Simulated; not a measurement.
# Worked sum: surface energy of the MgB2(0001) slab, the mean of its two faces, with the listed reservoirs for the atoms in excess

We look at the surface energy of the MgB2(0001) slab, the mean of its two faces, with the listed reservoirs for the atoms in excess. Reaction: 2 B (R-3m) + 4 MgB2 (P6/mmm) → cell A.

A: a slab of MgB2 (P6/mmm) cut along (0001), 14 atoms, hexagonal cell of 3.08 Å (8.2 Å²), symmetry P6/mmm within 0.02 Å, 14.1 Å thick under 16 Å of vacuum, in-plane vectors held at the crystal's; planes from bottom to top: B2 | Mg | B2 | Mg | B2 | Mg | B2 | Mg | B2; all atoms within 0.5 Å of the crystal's sites, in a cell too small to show a reconstruction; spin state with PBE: run without spin.

Method: PAW, neutral cells at 0 K with nuclei at rest, on structures from PBE. The program runs with its default PAW set. A dispersion term (D3(BJ), or D4 for r2SCAN) was computed beside these levels and is taken off wherever the name lacks it. Space groups of crystals are read within 0.01 Å.

Total energies of the cells in eV, at zero smearing width. They compare only within one column; the weights balance every element.

```csv
cell,atoms,weight,PBE
A: MgB2(0001) slab,14,+1,-9253.19305
B (R-3m),12,−1/6,-1870.97243
MgB2 (P6/mmm),3,−4,-2236.02822
```

PBE: (-9253.19305) − 1/6 × (-1870.97243) − 4 × (-2236.02822) = 2.7486 eV; dividing by 2 × 8.202 Å² and converting at 16.022 J/m² per eV/Å² gives 2.68 J/m².
